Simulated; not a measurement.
**Effect of Ni on a Si site (antisite), symmetric start on NiSi**

Base system: an 8-atom supercell of NiSi (space group Pnma, No. 62; a = 5.105 Å, b = 3.360 Å, c = 5.504 Å; non-magnetic) at its relaxed geometry.

It is then changed as follows: a neutral Ni on a Si site (antisite), symmetric start, atoms relaxed at fixed cell.

Level of theory: PBEsol, no SOC. Γ-centred 7×10×6 mesh, Fermi–Dirac width 0.05 eV.

```tsv
quantity	base	changed	shift
energy gained by relaxation	–	0.36 eV	–
distance from the atom on the defect site to the single host Ni that is nearest in the base	2.26 Å	2.45 Å	+0.184 Å
```

Cost of the whole job for the changed cell (relaxation, final SCF and bands): about 20 core-minutes (a rough figure).

The magnetic state is the one reached from the starting moments; the real material's order can differ, and small cells can't hold many antiferromagnetic ones. The cell is small, so the values are those of an ordered compound at a high defect concentration; dilute-limit values will differ. The defect started on the symmetric site and kept its symmetry, so it may sit on a saddle. Starting moments died away, wholly or in part, for Ni on a Si site (antisite) and the base; another magnetic solution may exist. Spin-polarised in the final run: Ni on a Si site (antisite); the other runs are not. The defect cell is spin-polarised and ends with 0.0 μB.
